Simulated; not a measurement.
# What biaxial strain −0.42 %, plane normal [111], relaxed out of plane does to ZnCu

Base system: ZnCu in the CsCl type structure (space group Pm-3m, No. 221; a = 2.964 Å; relaxed with 0.1 eV smearing). Axes: x, y, z lie along the cube axes.

Perturbation: biaxial strain −0.42 %, plane normal [111], relaxed out of plane (Cartesian); in-plane vectors clamped, the third vector and the atoms free.

Level of theory: Kohn–Sham DFT with the PBE functional, run with PAW and 420 eV plane waves, without spin-orbit coupling. k-mesh 19×19×19 (Γ-centred); smearing 0.1 eV (Fermi–Dirac).

```tsv
quantity	base	changed	shift
volume per atom	13.02 Å³	12.94 Å³	-0.08 Å³
space group	Pm-3m (No. 221)	R-3m (No. 166)	–
shortest interatomic distance	2.567 Å	2.558 Å	-0.009 Å
energy relative to the base (free energy F)	0 meV/atom	+0.4 meV/atom	+0.4 meV/atom
pressure (mean of the normal stresses, compression positive)	0.0 GPa	0.7 GPa	+0.7 GPa
band gap	zero	zero	–
out-of-plane strain	–	+0.21 %	–
mean in-plane stress (compression positive)	–	+1.1 GPa	–
```

Final structure (turned so that z lies along the plane normal):

```yaml
crystal:
  lattice:
    - [4.17440, 0.00000, 0.00000]
    - [2.08720, 3.61514, 0.00000]
    - [2.08720, -1.20505, 1.71498]
  atoms:
    - { symbol: Zn, position: [0.00000, 0.50000, 0.50000] }
    - { symbol: Cu, position: [0.00000, 0.00000, 0.00000] }
```

No phonon test of stability was made. The final runs are not spin-polarised.
